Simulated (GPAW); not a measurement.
# Worked example: self-consistent single point of PbTe (I4mm, 2 atoms in the cell) in GPAW

Method of the run: PBE, GPAW PAW datasets PBE (gpaw-data 1.0.1) (plane waves; GPAW).

Input:

```python
from ase import Atoms
from ase.units import GPa
from gpaw import GPAW

atoms = Atoms(['Te', 'Pb'],
              cell=[[0.000000, 3.220310, 3.220310],
                    [3.220310, 0.000000, 3.220310],
                    [3.220310, 3.220310, 0.000000]],
              positions=[[3.220310, 3.220310, 3.270309],
                         [0.000000, 0.000000, 0.000000]],
              pbc=True)

calc = GPAW(mode={'name': 'pw', 'ecut': 600},
            xc='PBE',
            kpts=(3, 3, 3),
            occupations={'name': 'fermi-dirac', 'width': 0.05},
            nbands=-8,
            convergence={'density': 1e-05, 'energy': 1e-05, 'bands': -6},
            symmetry={'symmorphic': False, 'tolerance': 0.0005},
            maxiter=120)

atoms.calc = calc

energy = atoms.get_potential_energy()
print('Energy (eV):', round(energy, 6))
forces = atoms.get_forces()
print('Forces (eV/Ang):')
print(forces.round(5))
stress = atoms.get_stress()
print('Stress (GPa, Voigt):', (stress / GPa).round(4))
```

Log, with long lists cut:

```
Input parameters:
  convergence: {bands: -6,
                density: 1e-05,
                energy: 1e-05}
  kpts: [3 3 3]
  maxiter: 120
  mode: {ecut: 600,
         name: pw}
  nbands: -8
  occupations: {name: fermi-dirac,
                width: 0.05}
  symmetry: {symmorphic: False,
             tolerance: 0.0005}
  xc: PBE

species:
  Te:
    name: Tellurium
    Z: 52.0
    valence: 6
    core: 46
    charge: 0.0
    file: Te.PBE.gz

    # Using partial waves for Te as LCAO basis

  Pb:
    name: Lead
    Z: 82.0
    valence: 14
    core: 68
    charge: 0.0
    file: Pb.PBE.gz

    # Using partial waves for Pb as LCAO basis

Reference energy: -752065.146798  # eV

Spin-paired calculation

Convergence criteria:
 Maximum [total energy] change in last 3 cyles: 1e-05 eV / valence electron
 Maximum integral of absolute [dens]ity change: 1e-05 electrons / valence electron
 Maximum integral of absolute [eigenst]ate change: 4e-08 eV^2 / valence electron
 Maximum number of scf [iter]ations: 120

Symmetries present (total): 8
Symmetries with fractional translations: 0
27 k-points: 3 x 3 x 3 Monkhorst-Pack grid
6 k-points in the irreducible part of the Brillouin zone
       k-points in crystal coordinates                weights
   0:     0.00000000    0.00000000    0.00000000          1/27
   1:     0.33333333    0.00000000   -0.33333333          8/27
   2:     0.33333333    0.00000000    0.33333333          4/27
   3:     0.33333333    0.33333333   -0.33333333          4/27
   4:     0.33333333    0.33333333    0.00000000          2/27
   5:     0.33333333    0.33333333    0.33333333          8/27

Wave functions: Plane wave expansion
  Cutoff energy: 600.000 eV
  Number of coefficients (min, max): 2211, 2233
  Pulay-stress correction: 0.000000 eV/Ang^3 (de/decut=0.000000)

Occupation numbers: Fermi-Dirac:
  width: 0.0500  # eV

Eigensolver

Densities:
  Coarse grid: 27*27*27 grid
  Fine grid: 54*54*54 grid
  Total Charge: 0.000000

Density mixing:
  Method: separate
  Backend: pulay
  Linear mixing parameter: 0.05
  old densities: 5
  Damping of long wavelength oscillations: 50

Hamiltonian:
  XC and Coulomb potentials evaluated on a 54*54*54 grid
  External potential:
    NoExternalPotential

XC parameters: PBE with 2 nearest neighbor stencil

Number of atoms: 2
Number of atomic orbitals: 13
Number of bands in calculation: 18
Number of valence electrons: 20
Bands to converge: 12

Density initialized from atomic densities
  13 bands from LCAO basis set
  5 bands from random numbers

Atomic positions and initial magnetic moments

Positions:
   0 Te     3.220310    3.220310    3.270309    ( 0.0000,  0.0000,  0.0000)
   1 Pb     0.000000    0.000000    0.000000    ( 0.0000,  0.0000,  0.0000)

Unit cell:
           periodic     x           y           z      points  spacing
  1. axis:    yes    0.000000    3.220310    3.220310    27     0.1377
  2. axis:    yes    3.220310    0.000000    3.220310    27     0.1377
  3. axis:    yes    3.220310    3.220310    0.000000    27     0.1377

  Lengths:   4.554206   4.554206   4.554206
  Angles:   60.000000  60.000000  60.000000

Effective grid spacing dv^(1/3) = 0.1503

     iter     time        total  log10-change:
                         energy   eigst   dens
iter:   1 --:--:--    -7.931822   +0.20
iter:   2 --:--:--    -7.917646   +0.06  -1.37
iter:   3 --:--:--    -7.841877   -1.33  -1.41
iter:   4 --:--:--    -7.851797   -2.11  -1.69
iter:   5 --:--:--    -7.842389   -3.17  -1.87
iter:   6 --:--:--    -7.842663   -4.22  -2.59
iter:   7 --:--:--    -7.842674   -4.84  -2.83
iter:   8 --:--:--    -7.842611c  -5.36  -2.96
iter:   9 --:--:--    -7.842615c  -6.20  -3.28
iter:  10 --:--:--    -7.842614c  -6.88  -3.61
iter:  11 --:--:--    -7.842615c  -6.26  -3.75
iter:  12 --:--:--    -7.842615c  -7.27  -3.90
iter:  13 --:--:--    -7.842615c  -8.08c -3.88
iter:  14 --:--:--    -7.842615c  -6.92  -3.90
iter:  15 --:--:--    -7.842615c  -7.56c -4.24
iter:  16 --:--:--    -7.842615c  -8.50c -4.33
iter:  17 --:--:--    -7.842615c  -8.10c -4.38
iter:  18 --:--:--    -7.842615c  -8.71c -4.66
iter:  19 --:--:--    -7.842615c  -8.57c -4.72
iter:  20 --:--:--    -7.842615c  -8.81c -4.81
iter:  21 --:--:--    -7.842615c  -9.20c -4.90
iter:  22 --:--:--    -7.842615c -10.17c -4.97
iter:  23 --:--:--    -7.842615c -10.28c -5.01c

Converged after 23 iterations.

Dipole moment: (-0.000000, -0.000000, 0.048441) |e|*Ang

Energy contributions relative to reference atoms: (reference = -752065.146798)

Kinetic:        +20.644879
Potential:      -20.837073
External:        +0.000000
XC:              -7.786671
Entropy (-ST):   -0.000000
Local:           +0.136250
SIC:             +0.000000
--------------------------
Free energy:     -7.842615
Extrapolated:    -7.842615

Showing only first 2 kpts
 Kpt  Band  Eigenvalues  Occupancy
  0     8      4.39051    2.00000
  0     9      4.39051    2.00000
  0    10      9.84936    0.00000
  0    11      9.84936    0.00000

  1     8      3.79421    2.00000
  1     9      4.12654    2.00000
  1    10      8.72410    0.00000
  1    11      8.79557    0.00000

Fermi level: 6.33455

Gap: 1.823 eV
Transition (v -> c):
  (s=0, k=5, n=9, [0.33, 0.33, 0.33]) -> (s=0, k=5, n=10, [0.33, 0.33, 0.33])
No difference between direct/indirect transitions
Energy (eV): -7.842615

Forces in eV/Ang:
  0 Te    0.00000    0.00000    0.00261
  1 Pb    0.00000    0.00000   -0.00281

Stress tensor:
    -0.014070     0.000000     0.000000
     0.000000    -0.014070     0.000000
     0.000000     0.000000    -0.014823
Stress (GPa, Voigt): [-2.2542 -2.2542 -2.375   0.      0.      0.    ]
```

The run converged in 23 iterations. GPAW prints stress with tension positive.

The starting cell has typed, rounded lattice constants, without a prior relaxation at this level. Its lattice was rescaled by up to half a per cent. One atom was moved a little off its site on purpose. Spin-orbit coupling is off. Another mesh or the band path of this cell gives a smaller gap, so this value is not converged in the mesh.
